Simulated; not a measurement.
Bond-angle distributions (per cent of the angles at each element, bins of 10°) of a relaxed model of amorphous titania (Ti16O32) at 3.83 g/cm³. These are PBE, scalar-relativistic without spin-orbit coupling (plane waves to 420 eV, PAW) values and carry that method's errors.

It comes from a melt-quench run on a machine-learned potential (CHGNet), relaxed afterwards by DFT. O atoms were pushed apart under 1.9 Å during the dynamics, to hinder bonds among them. It is a model cell: composition and starting density were chosen by hand, and all elements were melted together. No dispersion term was used. Its density started from a set value of 3.83 and ended at 3.83 g/cm³. The simulated quench (nominally 2000 K/ps over its main leg) is rapid and tends to freeze in more defects than a deposited or slowly cooled glass has. One small periodic cell is one sample of the glass; other quenches scatter about these values. The volume was held where the preparation left it, at a PBE pressure of 2.6 GPa. Stress components on the final sampling reach 5.2 GPa. On a 2×2×2 Γ-centred mesh force components of up to 0.17 eV/Å stay, since the relaxation ran on the zone centre alone.

Cut-offs for bonds: Ti-Ti 3.12 Å, Ti-O 2.52 Å, O-O 1.58 Å. Two cations that share two anions don't count as bonded, nor two that share one unless they lie closer than Ti-Ti 3.04 Å.

```
angle (°)  at Ti  at O
---------  -----  ----
50-60          0     0
60-70          4     0
70-80         23     0
80-90         15     7
90-100        16    18
100-110        8    24
110-120        7    11
120-130        3    12
130-140        6    16
140-150       10     5
150-160        5     4
160-170        2     2
170-180        0     0
```

They go with these counts of neighbours within the cut-offs, cation contacts included: Ti mean 6.0, most often 6; O mean 2.9, most often 3.
